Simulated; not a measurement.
Cost and result by functional for the adsorption energy of CO on the 1x1 (100) surface of monoclinic ZrO2 (cut with top plane 2 O), one in a 1x1 cell, started at the site 'top O', in the program (plane waves, PAW). Single points on the PBE structure, on one kind of machine; costs are rough ratios of the slab run's core time (references not counted) to the cheapest single point. r2SCAN's cost holds its higher cutoff (500 against 420 eV). Differences are taken against HSE06 for comparison alone: no measured value is at hand, so the table doesn't rank accuracy. HSE06 ran on a coarser k-mesh, which lowers its cost and may carry part of its shift.

Host crystal: monoclinic ZrO2, with a band gap (PBE, scalar-relativistic without spin-orbit coupling).

Set-up: 26 atoms, 9.4 Å thick at the start under the adsorbate (thin: gaps and levels are the slab's own); mesh 4x4x1; 0.01 eV smearing; dipole correction on; 12 atoms held, the rest relaxed; no symmetry held; no spin, no spin-orbit, no U, no dispersion correction. At the end it is bonded to Zr. In PBE it is, or lies within 0.03 eV of, the lowest of the starts that converged. These notes are the PBE run's. Adsorption energies are against CO(g). A negative adsorption energy means that the adsorbate is more stable on the surface than in its reference.

```
functional                     relative cost  adsorption energy (eV)  less HSE06 (eV)
-----------------------------  -------------  ----------------------  ---------------
RPBE                                       1                   -0.27             0.18
r2SCAN                                     2                   -0.58            -0.12
HSE06                                     20                   -0.45             0.00
PBE (the relaxed run's value)              –                   -0.46            -0.01
```

The values span 0.31 eV, while the single points' costs differ by a factor of roughly 20. Differences are of unrounded values.

The program is an electronic-structure code.
